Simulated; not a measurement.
Ni on the Ga site (Ni_Ga) in beta Ga2O3: one set of geometries, relaxed with PBE, evaluated (PAW, plane waves to 420 eV, 500 eV under r2SCAN) with PBE, r2SCAN.

Details: 120-site cell; 2×2×2 shifted k-points; start: the Ga(2) site; charged states image-corrected; no Hubbard U; finite-size errors of tenths of an eV; flagged in the runs: a host whose relaxation on this sampling wasn't shown to rest.

```json
[
 {"quantity": "host gap (eV)", "PBE": "2.01", "r2SCAN": "(withheld)"},
 {"quantity": "ε(+1/0) above the VBM (eV)", "PBE": "0.75", "r2SCAN": "(withheld)"},
 {"quantity": "ε(0/−1) above the VBM (eV)", "PBE": "1.45", "r2SCAN": "(withheld)"},
 {"quantity": "neutral formation energy against alpha gallium, fcc Ni, ferromagnetic (eV)", "PBE": "3.24", "r2SCAN": "(withheld)"},
 {"quantity": "largest moment on one atom at charge 0 (μB)", "PBE": "0.74", "r2SCAN": "(withheld)"},
 {"quantity": "largest moment on one atom at charge −1 (μB)", "PBE": "1.56", "r2SCAN": "(withheld)"}
]
```

Task: Given the lower rungs, what does r2SCAN give?

Result: 
- host gap (eV), r2SCAN: 2.65
- ε(+1/0) above the VBM (eV), r2SCAN: 0.67
- ε(0/−1) above the VBM (eV), r2SCAN: 1.25
- neutral formation energy against alpha gallium, fcc Ni, ferromagnetic (eV), r2SCAN: 3.16
- largest moment on one atom at charge 0 (μB), r2SCAN: 0.88
- largest moment on one atom at charge −1 (μB), r2SCAN: 1.66

The program is a code for electronic structure.
